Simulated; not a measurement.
Substrate model: cubic HfO2(111), 2x2 cell, 3 O-Hf-O trilayers, lowest trilayer fixed; cell 7.2 x 7.2 Å at 60°; about 8 Å thick over the host's atoms, 12 atoms held. Method: PBE-D3(BJ) (plane waves to 420 eV, PAW). Sampling: 2x2x1 k points. The slab states were run without spin polarisation. No spin-orbit coupling. Slab thickness, cell and mesh are as stated and are not converged limits. Energies are static: no zero-point or thermal part. Each state was relaxed from one prepared geometry.

One Si2Cl6 a cell is brought to cubic HfO2(111). Relaxed result near the molecule:

```
atom    x (Å)  y (Å)   z (Å)
------  -----  -----  ------
O(2)    3.394  4.076   8.627
O(3)    7.268  4.195   8.432
Si(b0)  3.738  4.085  11.743
Si(b1)  4.107  4.070  14.051
Cl(b2)  5.625  5.370  14.499
Cl(b3)  2.393  4.640  15.021
Cl(b4)  4.631  2.174  14.625
Cl(b5)  5.520  3.455  10.922
Cl(b6)  3.300  6.012  11.200
Cl(b7)  2.196  2.794  11.367
```

Q: What is the adsorption energy against the free Si2Cl6 and the slab before, and how much of it is dispersion?

A: -0.85 eV (negative: bound); the D3 term gives -0.88 eV of it. Its closest contacts to the rest of the cell: Cl(b5)...O(3) 3.13 Å, Si(b0)...O(2) 3.14 Å, Cl(b5)...O(2) 3.19 Å.

The cubic phase is not the stable one at low temperature (that is monoclinic); the slab keeps the cubic cell, but its oxygens are shifted off the cubic sites in alternating directions, much as in the tetragonal phase. This holds for the fixed bottom trilayer too.
